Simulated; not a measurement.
Worked example: self-consistent single point of YCo4Si (P-6m2, 6 atoms in the cell) in the unnamed code.

Computed with LDA (PW92), PAW files made with PBE (plane waves; the unnamed code).

The change in words: lattice scaled by 0.98. Reference geometry:
```
CELL_PARAMETERS angstrom
      5.07588     0.00000     0.00000
     -2.53794     4.39584     0.00000
      0.00000     0.00000     3.71864
ATOMIC_POSITIONS crystal
  Y  0.66667 0.33333 0.00000
  Co 0.33333 0.66667 0.00000
  Co 0.66668 0.83334 0.50000
  Co 0.16666 0.33332 0.50000
  Co 0.16666 0.83334 0.50000
  Si 0.00000 0.00000 0.00000
```
Moments meant for the start (each program seeds them in its own way; μB, in the order of the atoms Y Co Co Co Co Si): 0.0 3.0 3.0 3.0 3.0 0.0.

Reference input (self-consistent single point, DFT, LDA (PW92), plane waves, PAW files made with PBE): basis.ecutwfc = 420 eV; kpoints.mp_grid.grid = 5 5 6; hamiltonian.xc = lda; hamiltonian.pseudopotentials = {kind: paw} (the program's default PAW files); magnetization.spin_polarized = true; scf.occupations.method = fermi_dirac; scf.occupations.width = 0.1 eV. This run's input differs from it in these lines:

```diff
@@ -2,5 +2,5 @@
   lattice:
-    - [5.075880, 0.000000, 0.000000]
-    - [-2.537940, 4.395841, 0.000000]
-    - [0.000000, 0.000000, 3.718640]
+    - [4.974362, 0.000000, 0.000000]
+    - [-2.487181, 4.307924, 0.000000]
+    - [0.000000, 0.000000, 3.644267]
   atoms:
```

The program printed (abridged):

```
SCF iter   1: F=—  HF=-24612.009237 eV  |F-HF|=—  |Δ(HF+E_count)|=         —  Δρ=2.50e-1 (↑2.50e-1 ↓9.26e-2)  dr2=1.70e1  dr2_m=2.00e1  M=4.585 μB ∫|m|=5.254 μB  β_m=0.30  ethr=3.10e-3  ⟨swp⟩=6.4  Hψ=8307  notcnv=0  defer=4
Mixer restart at iter 1: flushing history
all-band conjugate gradients solve this SCF's bands
preconditioner: auto → Kerker (q_TF=auto, 2.756 Å⁻¹)
   [... lines left out ...]
SCF iter  14: F=—  HF=-24607.948273 eV  |F-HF|=—  |Δ(HF+E_count)|=   1.61e-8  Δρ=3.23e-6 (↑1.72e-6 ↓3.23e-6)  dr2=1.20e-8  dr2_m=1.29e-9  M=3.157 μB ∫|m|=3.719 μB  β_m=0.97  ethr=1.64e-10  ⟨swp⟩=2.0  Hψ=2947  notcnv=0  defer=128
SCF iter  15: F=-24607.948273 eV  HF=-24607.948273 eV  |F-HF|=1.72e-8  |Δ(HF+E_count)|=  5.71e-10  Δρ=4.07e-6 (↑1.15e-6 ↓4.07e-6)  dr2=1.90e-8  dr2_m=1.61e-9  M=3.157 μB ∫|m|=3.719 μB  ethr=1.45e-11  ⟨swp⟩=7.6  Hψ=8248  notcnv=0
SCF 1 converged in 15 iterations: F = -24607.948273 eV  dr2 = 1.90e-8
Magnetization: 3.1574 μB (43.0787 up, 39.9213 down)
Absolute magnetization: 3.7201 μB (∫|ρ↑−ρ↓|, with the PAW one-centre terms)
Spin contamination: 0.0906 ħ² per cell (⟨S²⟩ above its minimum at these occupations)
Per-site moments (μB) at R_I (Å): [(-0.08329158670710317, 1.1846790806977456), (1.2700923211930695, 0.9569926559767774), (0.7088164389582496, 0.9569706576785727), (0.7088164389582489, 0.9569706576785727), (0.7088164389582491, 0.9569706576785725), [...]
Free energy (F): -24607.948273 eV
Internal energy: -24607.716692 eV  (E = F + TS)
E sigma→0 (E₀):  -24607.832482 eV
Entropy (-TS):   -0.231582 eV (-38.597 meV/atom)
Fermi energy:    15.966588 eV
--- Forces (eV/Å), atoms counted from 1 ---
  atom   1  Y      0.00000000     0.00000000    -0.00000000
   [... lines left out ...]
  atom   6  Si    -0.00000000    -0.00000000     0.00000000
--- Stress (GPa, compression-positive) ---
       -4.118856       0.000000       0.000000
        0.000000      -4.118856      -0.000000
        0.000000      -0.000000      -3.016036
  P = ⅓ Tr σ = -3.7512 GPa (-37.512 kbar)
  The stress holds the Pulay correction. Without it, at fixed plane waves, as pw.x and ABINIT print it: P = -3.8275 GPa
```

The run converged in 15 iterations. Against the reference run the free energy drops by 43.9 meV/atom, the pressure goes from -13.02 to -3.75 GPa, the largest force goes from 0.098 to 0.106 eV/Å and the size of the net moment goes from 0.58 to 0.53 μB/atom.

The starting cell comes from a database of computed structures (which also holds hypothetical and non-ambient phases and stackings), without a prior relaxation at this level. For this run, on top of that: lattice scaled by 0.98. The magnetic order is the one reached from the typed start; others were not searched systematically. With a pressure of about -4 GPa the cell is away from its equilibrium volume at this level. The unnamed code's pressure includes its estimate of the finite-basis (Pulay) stress.

Cost on one core of a shared machine: roughly 30 s.

Keys are those of the unnamed code.
